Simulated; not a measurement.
## TeO₂ (P2₁2₁2₁, No. 19): properties by level of theory

Reference values: equilibrium volume per atom 15.13 Å³/atom (measured, 296 K, copied from a table, unchecked, not corrected to a static lattice; as tabulated in doi:10.1107/S2414314617017576).

| level (code) | volume per atom (Å³/atom) | cohesive energy (eV/atom) |
|---|---|---|
| revPBE | 19.03 | … |
| RPBE | … | 3.45 |
| rVV10 | 15.56 | … |
| r²SCAN+rVV10 | 15.14 | … |

Problem. What belongs in the gaps?

Solution. 
- revPBE, cohesive energy (eV/atom): 3.49
- RPBE, volume per atom (Å³/atom): 19.55
- rVV10, cohesive energy (eV/atom): 4.05
- r²SCAN+rVV10, cohesive energy (eV/atom): 3.85

Caveats: revPBE and RPBE, which lack van der Waals attraction, give a far larger cell than the measured one, while rVV10 and r²SCAN+rVV10 come close to it in the same phase (γ-TeO₂). The program's density-functional and Hartree–Fock values are scalar-relativistic unless marked +SOC, with PAW data made under PBE.

Free atoms are spin-polarised, in the lowest state found; at levels without +SOC their spin–orbit coupling is left out.
